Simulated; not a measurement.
Base system: MgTe in the wurtzite structure (space group P6_3mc, No. 186; a = 4.608 Å, c = 7.501 Å). Axes: x lies along a and z along c of the hexagonal cell.

Now apply this change: biaxial strain −4.75 %, plane normal [001], relaxed out of plane (Cartesian); in-plane vectors clamped, the third vector and the atoms free.

Levels (PAW): PBE (420 eV, scalar-relativistic without spin-orbit coupling); r2SCAN (500 eV, scalar-relativistic without spin-orbit coupling); HSE06 (420 eV, no spin-orbit coupling); PBE+SOC (420 eV, noncollinear with spin-orbit coupling).

One geometry, relaxed with PBE, under each level:

The valence-band top lists the three highest levels at Γ (Kramers pairs under SOC), from the VBM.

| level | band gap | lowest conduction level above the VBM at special points | valence-band top at Γ | electron mass | hole mass | pressure |
|---|---|---|---|---|---|---|
| PBE | 2.24 eV | Γ 2.24 eV; L 2.86 eV; K 3.06 eV; M 3.25 eV | 0.00, 0.00, -0.37 eV | 0.14 mₑ out of plane, 0.20 mₑ in plane (at Γ) | – | 21.0 kbar |
| r2SCAN | 2.91 eV | Γ 2.91 eV; L 3.32 eV; K 3.40 eV; M 3.71 eV | – | 0.15 mₑ out of plane, 0.24 mₑ in plane (at Γ) | – | 14.3 kbar |
| HSE06 | … | … | – | – | – | – |
| PBE+SOC | 1.96 eV | Γ 1.96 eV; L 2.58 eV; K 2.78 eV; M 2.97 eV | 0.00, -0.32, -0.40 eV | 0.13 mₑ out of plane, 0.20 mₑ in plane (at Γ) | 2.3 mₑ out of plane, 0.26 mₑ in plane (at Γ) | 21.1 kbar |

Problem. Give the withheld HSE06 results.

Solution. 
- HSE06, band gap: 3.08 eV
- HSE06, lowest conduction level above the VBM at special points: Γ 3.08 eV; L 3.61 eV; K 3.77 eV

Single points use the geometry relaxed with PBE. Their cutoffs differ, which shifts pressures a little. Differences between runs with and without spin-orbit coupling are approximate. With Te present, leaving out spin-orbit coupling can change the band edges. Effective masses come from finite differences of ±0.01 Å⁻¹. No phonon test of stability was made.
